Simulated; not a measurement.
Abridged output:

```
Relaxation: its limit of steps is 50 (relax.max_steps)
Pseudopotential: Cs, paw, valence charge 9
Pseudopotential: Sn, paw, valence charge 14
Pseudopotential: I, paw, valence charge 17
Crystal: 9 atoms, lattice volume = 386.611 Å³
Basis set: ecut = 420 eV, 7631 PW (Γ), exchange–correlation on 120×120×120 points (8 copies of the dense FFT grid, shifted against one another)
Bands: 81, of which v1, the nominal top of the filled ones, is band 67 counted from 1 (66 counted from 0)
Symmetry: 16 space group operations
k-points: 40 of 343
Functional: x = pbesol(κ = 0.804, μ = 0.12345679012345678), c = pbesol(β = 0.046)
SCF iter   1: F=—  HF=-61723.348005 eV  |F-HF|=—  |Δ(HF+E_count)|=         —  Δρ=1.70e-3  dr2=1.15e-2  ethr=1.77e-3  ⟨swp⟩=7.6  Hψ=14290  notcnv=0  defer=136
SCF iter   2: F=—  HF=-61723.343730 eV  |F-HF|=—  |Δ(HF+E_count)|=   4.28e-3  Δρ=1.14e-3  dr2=4.39e-3  ethr=8.61e-6  ⟨swp⟩=2.3  Hψ=6609  notcnv=0  defer=216
SCF 1 converged in 9 iterations: F = -61723.344034 eV  dr2 = 7.33e-10
relax step   1: F+E_penalty+E_count = -61723.34403396 eV  Δ(F+E_penalty+E_count) = +0.000e0 eV  max|allowed force component| = 4.069e-2 eV/Å  Δτ_max = 0.0000 Å  (9 SCF iters, accepted)
Crystal: 9 atoms, lattice volume = 386.611 Å³
SCF iter   1: F=—  HF=-61723.344412 eV  |F-HF|=—  |Δ(HF+E_count)|=         —  Δρ=1.55e-4  dr2=8.56e-5  ethr=6.09e-8  ⟨swp⟩=2.0  Hψ=9638  notcnv=0  defer=222
SCF iter   2: F=—  HF=-61723.344390 eV  |F-HF|=—  |Δ(HF+E_count)|=   2.22e-5  Δρ=7.34e-5  dr2=9.55e-6  ethr=6.09e-8  ⟨swp⟩=2.0  Hψ=3567  notcnv=0  defer=222
SCF 2 converged in 6 iterations: F = -61723.344348 eV  dr2 = 5.00e-10
relax step   2: F+E_penalty+E_count = -61723.34434782 eV  Δ(F+E_penalty+E_count) = -3.139e-4 eV  max|allowed force component| = 1.265e-2 eV/Å  Δτ_max = 0.0057 Å  (6 SCF iters, accepted)
Crystal: 9 atoms, lattice volume = 386.611 Å³
SCF iter   1: F=—  HF=-61723.344444 eV  |F-HF|=—  |Δ(HF+E_count)|=         —  Δρ=9.57e-5  dr2=3.75e-5  ethr=1.88e-7  ⟨swp⟩=2.9  Hψ=6130  notcnv=0  defer=223
SCF iter   2: F=—  HF=-61723.344435 eV  |F-HF|=—  |Δ(HF+E_count)|=   9.34e-6  Δρ=4.14e-5  dr2=4.27e-6  ethr=2.80e-8  ⟨swp⟩=1.9  Hψ=3979  notcnv=0  defer=223
SCF 3 converged in 6 iterations: F = -61723.344394 eV  dr2 = 1.89e-10
relax step   3: F+E_penalty+E_count = -61723.34439373 eV  Δ(F+E_penalty+E_count) = -4.591e-5 eV  max|allowed force component| = 1.200e-3 eV/Å  Δτ_max = 0.0030 Å  (6 SCF iters, accepted)
[...]
  atom   1  Cs    -0.00000000     0.00000000     0.00000000
  atom   2  Cs    -0.00000000     0.00000000     0.00000000
  atom   3  Sn    -0.00000000    -0.00000000     0.00000000
  atom   4  I      0.00119960     0.00000000     0.00000000
  atom   5  I     -0.00119960     0.00000000     0.00000000
  atom   6  I      0.00000000    -0.00019075     0.00000000
  atom   7  I      0.00000000     0.00019075     0.00000000
  atom   8  I      0.00000000     0.00000000     0.00119960
  atom   9  I      0.00000000     0.00000000    -0.00119960
--- Stress (GPa, compression-positive) ---
       -0.019587       0.000000       0.000000
        0.000000      -0.045999       0.000000
        0.000000       0.000000      -0.019587
  P = ⅓ Tr σ = -0.0284 GPa (-0.284 kbar)
--- Relaxed structure (3 steps of the walk, 3 accepted, 0 SCFs on fresh bases) ---
  atoms:
    - { symbol: Cs, position: [0.25, 0.25, 0.25] }
    - { symbol: Cs, position: [0.75, 0.75, 0.75] }
    - { symbol: Sn, position: [-3.128943254842493e-21, -1.0429810849475914e-21, 3.128943254842497e-21] }
    - { symbol: I, position: [0.7515343870139857, 0.24846561298601455, 0.24846561298601433] }
    - { symbol: I, position: [0.24846561298601444, 0.7515343870139858, 0.7515343870139856] }
    - { symbol: I, position: [0.24773120037197272, 0.7522687996280275, 0.24773120037197272] }
    - { symbol: I, position: [0.7522687996280273, 0.24773120037197294, 0.7522687996280272] }
    - { symbol: I, position: [0.2484656129860143, 0.24846561298601452, 0.7515343870139856] }
    - { symbol: I, position: [0.7515343870139856, 0.7515343870139858, 0.24846561298601433] }
```

### Question
What was computed, and what are the main results?

### Answer
Cs2SnI6, 9 atoms in the cell, with PBEsol (plane waves to 420 eV, PAW, scalar-relativistic without spin-orbit coupling). The last SCF converged to F = -61723.344394 eV, or -6858.1494 eV per atom, at a pressure of -0.03 GPa. The total energy compares only with runs of the same code, potentials and settings.

With I present, leaving out spin-orbit coupling can change the band edges. The cells carry an imposed strain or load. Stability against distortions was not tested. All final runs are without spin polarisation. The cell was made from Cs2SnI6 (space group Fm-3m, No. 225) by this change: uniaxial strain ε_yy = +0.36 %.

Keys are those of the program.
